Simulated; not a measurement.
Starting geometry of a relaxation of a model of amorphous Si33N40, as a machine-learned potential (CHGNet) left it. It is a model cell: composition and starting density were chosen by hand, and all elements were melted together. Formal charges leave 12 electrons over.

```xyz
73
Lattice="9.4383 0.0000 0.0000 0.0000 9.4383 0.0000 0.0000 0.0000 9.4383" Properties=species:S:1:pos:R:3 pbc="T T T"
Si     3.9708     3.1814     5.3006
Si     1.1876     2.3609     4.7665
Si     8.0184     6.9254     3.6535
Si     0.6953     5.2742     2.2437
Si     3.1545     2.3565     2.7803
Si     5.0156     1.0821     8.2663
Si     0.2996     1.5698     7.5471
Si     7.6467     7.5975     1.0736
Si     4.4717     0.1748     1.7580
Si     1.3579     6.9418     5.1476
Si     4.1283     7.2916     0.0866
Si     4.0808     7.9220     4.7293
Si     7.2497     3.2180     8.1746
Si     1.6565     4.2399     6.8753
Si     3.3532     4.4926     0.7933
Si     9.3742     4.8135     4.3594
Si     1.0797     8.5589     9.3863
Si     8.6387     2.7386     2.5022
Si     2.5523     7.3215     2.2983
Si     7.1619     1.1989     6.1715
Si     6.6388     4.5381     5.6068
Si     3.0051     8.3892     7.0984
Si     5.7654     2.5919     1.2553
Si     2.3666     1.6870     0.2084
Si     0.8643     0.4800     2.5598
Si     0.5999     3.8911     8.9754
Si     7.0867     0.3967     3.0092
Si     6.0156     5.7549     8.6055
Si     7.3578     8.3601     8.0873
Si     4.5371     0.7884     4.9942
Si     0.3446     9.1152     5.3826
Si     7.8841     4.6812     1.1563
Si     4.4330     5.5156     6.1675
N      3.8979     0.8673     3.2602
N      1.4731     8.2294     6.3277
N      1.2853     0.7121     8.6947
N      2.2683     5.6729     1.6593
N      7.7072     5.4696     4.5630
N      9.3014     7.6920     4.4944
N      4.1000     7.9007     1.6823
N      8.6320     1.0289     2.3957
N      3.9084     0.8482     0.2003
N      7.1278     3.0085     6.4321
N      0.9557     5.3418     5.6702
N      7.0762     3.4435     2.0503
N      3.9259     7.1427     6.2740
N      8.3818     6.2037     1.8235
N      6.5072     0.3586     7.6458
N      6.0402     0.9119     1.7391
N      1.3028     8.4392     1.7058
N      7.1868     8.1293     2.7023
N      6.4647     0.7963     4.6506
N      5.0988     4.4779     4.8053
N      1.1444     0.6924     4.2628
N      3.3641     4.2599     6.6611
N      2.6378     7.1921     3.9870
N      9.1932     3.1185     4.0983
N      2.6194     3.1624     4.1732
N      2.6596     7.7951     8.7135
N      1.2170     2.5728     6.4669
N      8.7830     0.6088     6.4099
N      5.9845     5.5205     6.9352
N      2.3466     3.4021     9.2703
N      8.8303     2.6086     8.5770
N      3.9366     0.5089     6.8849
N      4.2398     3.3340     1.7890
N      4.4497     5.5804     9.4005
N      6.2806     7.4285     9.2541
N      5.8052     2.5764     8.9206
N      1.8105     1.7472     1.8495
N      7.3515     4.7955     9.0012
N      8.7045     8.3305     9.3026
N      0.0593     3.9149     1.3189
```

Level of theory: PBE, scalar-relativistic without spin-orbit coupling (plane waves to 420 eV, PAW). Sampling: the zone centre alone; Fermi-Dirac width 0.02 eV; no spin polarisation. The cell is held.

Bonds are counted up to Si-Si 2.60 Å, Si-N 2.20 Å, N-N 1.70 Å. Two cations that share two anions don't count as bonded, nor two that share one unless they lie closer than Si-Si 2.38 Å.

Task: What does the relaxation do?

Result: The energy falls by 31 meV/atom in 13 steps, and the largest force component goes from 2.40 to 0.012 eV/Å. The run converged. Stress components of up to 2.1 GPa stay. Mean coordination at one set of cut-offs (Si-Si bonds count for Si too): Si 3.97 to 3.94, N 3.08 to 3.05. A later run seeded with moments lost them.

Task: Which 6 atoms move most, and how (Å, apart from the cell's own change and a common shift)?

Result: 
```csv
atom,dx,dy,dz
Si29,0.18,-0.02,-0.41
Si12,0.31,-0.26,-0.03
N65,0.02,-0.09,0.16
Si4,-0.05,0.16,-0.03
N48,0.08,0.14,-0.04
N46,-0.12,-0.06,0.08
```
